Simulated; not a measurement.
The starting structures come from a database of crystals and need not be the phases stable at ambient conditions.

 Where the default PAW files enter, the runs use the earlier of the program's two default sets.

```
CELL_PARAMETERS angstrom
      5.06052     0.00000     0.00000
     -2.53026     4.38254     0.00000
      0.00000     0.00000     5.54135
ATOMIC_POSITIONS crystal
  Si 0.50000 0.50000 0.33333
  Si 0.00000 0.50000 0.00000
  Si 0.50000 0.00000 0.66667
  O  0.20861 0.79139 0.83333
  O  0.41721 0.20861 0.50000
  O  0.20861 0.41721 0.16667
  O  0.79139 0.20861 0.83333
  O  0.58279 0.79139 0.50000
  O  0.79139 0.58279 0.16667
```

Space group of this cell: P6_422. The cell is taken as given.

All values below come from r2SCAN (plane waves, PAW).

The current runs along the normal of the first two printed vectors; no spin-orbit coupling. Scaled by the factor s: the length along the current (ions clamped). Meshes 12×12×6 and 12×12 across the current in all rows.

```
s     mean pressure (GPa)  slowest mid-gap decay constant κ (1/Å)
----  -------------------  --------------------------------------
0.97                  6.2                                       ?
1.00                  0.1                                   0.528
1.03                 -5.3                                   0.511
```

Q: Take the slope of the slowest mid-gap decay constant κ against ln s from the two given rows, extrapolate to s = 0.97, and say what the run there gives.

A: Slope = (0.511 − 0.528) / ln 1.03 = -0.575 1/Å. The line gives 0.528 + (-0.575) × ln 0.97 = 0.546 1/Å. The run gives 0.542 1/Å, 0.004 1/Å under the line, 20 % of the predicted step.
